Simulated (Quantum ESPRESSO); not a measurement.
**Variants of one calculation on Nb3Sb (Pm-3n, 8 atoms in the cell)**

```
Nb3Sb
1.0
    5.30247     0.00000     0.00000
    0.00000     5.30247     0.00000
    0.00000     0.00000     5.30247
Nb Sb
6 2
Direct
  0.25000   0.00000   0.50000
  0.75000   0.00000   0.50000
  0.50000   0.75000   0.00000
  0.50000   0.25000   0.00000
  0.00000   0.50000   0.75000
  0.00000   0.50000   0.25000
  0.00000   0.00000   0.00000
  0.50000   0.50000   0.50000
```

Base run A: Quantum ESPRESSO 7.5 with PBEsol, PseudoDojo standard norm-conserving (PBESOL) pseudopotentials, self-consistent single point.

Its settings: ecutwfc = 85 Ry; occupations = smearing; smearing = fermi-dirac; degauss = 0.0036749 Ry; potentials = {Nb: Nb.upf, Sb: Sb.upf}; K_POINTS = automatic 4 4 4 0 0 0; conv_thr = 1e-09 Ry; mixing_beta = 0.7.

The starting cell comes from a database of computed structures (which also holds hypothetical and non-ambient phases and stackings), without a prior relaxation at this level. Spin polarisation is off. In the base run, with a pressure of about -6 GPa the cell is away from its equilibrium volume at this level.

ΔF is the free energy per atom less that of run A. 

```tsv
run	change	ΔF (meV/atom)	pressure (GPa)	k-points
A	base	0.00	-6.49	10
B	degauss: 0.0036749 Ry → 0.02205 Ry	-92.1	-5.41	10
C	ecutwfc: 85 Ry → 59 Ry	263.9	-25.09	10
D	nbnd: default → 56	1.28	-6.54	10
E	ecutrho: default → 255 Ry	0.00	-6.49	10
F	force_symmorphic: default → true	0.00	-6.49	11
G	mixing_beta: 0.7 → 0.5; mixing_mode: default → local-TF	0.00	-6.49	10
```

Run B against A: The free energy goes down by 92.1 meV/atom and the pressure goes from -6.49 to -5.41 GPa.

Run G against A: The free energy is nearly the same (within 1 meV/atom) and the pressure stays at -6.49 GPa.
